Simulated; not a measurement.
The parent structure is MnPt₃ in the Cu3Au type structure (space group Pm-3m, No. 221; a = 3.873 Å; ferromagnetic; relaxed with 0.1 eV smearing). Axes: x, y, z lie along the cube axes.

The values are results of PBEsol/PAW, spin-orbit coupling left out, not measurements.

A first run, uniaxial strain ε_zz = +1.03 %, gives secant values C11 ≈ 340 GPa and C12 ≈ 190 GPa from its stress. A second run applies isotropic strain −2.22 %.

Question: What does linear elasticity predict for the bulk modulus −ΔP/(ΔV/V₀) in the second run, and what does the run give?

Answer: Linear elasticity: (C11 + 2 C12)/3 = 240 GPa. The run gives 310 GPa; any difference comes from nonlinear terms at these strains and numerical noise.

The magnetic state is the one reached from the starting moments; the real material's order can differ, and small cells can't hold many antiferromagnetic ones. No phonon test of stability was made.
